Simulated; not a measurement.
An input (plane-wave PAW DFT at the PBE level (420 eV), spin-orbit coupling left out, earlier PAW set):

Input:
```yaml
crystal:
  lattice:
    - [0, 2.6461996042, 2.6461996042]
    - [2.6461996042, 0, 2.6461996042]
    - [2.6461996042, 2.6461996042, 0]
  atoms:
    - { symbol: O, position: [0.75, 0.75, 0.75] }
    - { symbol: Hg, position: [0, 0, 0] }
basis: { ecutwfc: 420, ecutrho_ratio: 4, xc_grid: 2, fft_grid_basis: typed }
kpoints: { mp_grid: { grid: [15, 15, 15] } }
hamiltonian:
  xc: pbe
  dispersion: none
  pseudopotentials: { paw: { folder: ./paw }, kind: paw }
scf: { occupations: { method: fermi_dirac, width: 0.05 }, convergence: { dr2_threshold: 0.0000000002 } }
output: { forces: true, stress: true }
checkpoint: { write: state.ck, write_every: 1000 }
```

Question: Which symmetry and how many k-points will the program report, and about how many plane waves at Γ?

Answer: Space group F-43m (ITA 216) with 24 operations, k-points 120 of 3375, and 725 plane waves at Γ.

No phonon test of stability was made. The final runs are not spin-polarised. The cell was made from HgS by this change: S → O; the result is a hypothetical phase, not in the database extracts checked.
